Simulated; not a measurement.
The starting structures come from a database of crystals and need not be the phases stable at ambient conditions.

The first run of each system starts from parallel moments on all its atoms from V to Ni; any other order comes from its own run or couplings.

Here is the system:

```
AgCrO2
1.0
    1.49642     0.86396     6.18623
   -1.49642     0.86396     6.18623
    0.00000    -1.72791     6.18623
Cr Ag O
1 1 2
Direct
  0.50000   0.50000   0.50000
  0.00000   0.00000   0.00000
  0.88694   0.88694   0.88694
  0.11306   0.11306   0.11306
```

Space group of this cell: R-3m. The cell is taken as given; by PBEsol+U its mean pressure is -1.3 GPa.

Signs of the converged moments (0: under 0.4 μB), in the order of the atoms: + 0 0 0.

Method: PBEsol+U (plane waves, PAW).

Files: default PAW set, 420 eV.

Couplings at constrained moments on a 10×10×10 mesh, U_eff Cr 3.70 eV. Fermi-Dirac width 0.05 eV. 

The moments are then reversed from cell to cell at q = (0.5, 0.5, 0.5) of this cell's reciprocal vectors.

Problem. How does the energy change, and is the new order stable?

Solution. It shrinks by 3.8 meV a cell of 4 atoms (meshes of like density). At this level the new order, parallel within each Cr layer and antiparallel between neighbouring layers, is stable against small rotations, with a Tyablikov temperature of 59 K. The real compound orders otherwise: it is a triangular antiferromagnet with non-collinear moments within the layers. PBEsol+U with this U and cell thus gets the sign of the nearest-neighbour coupling in the layers wrong, and the temperature is not that of the real order.
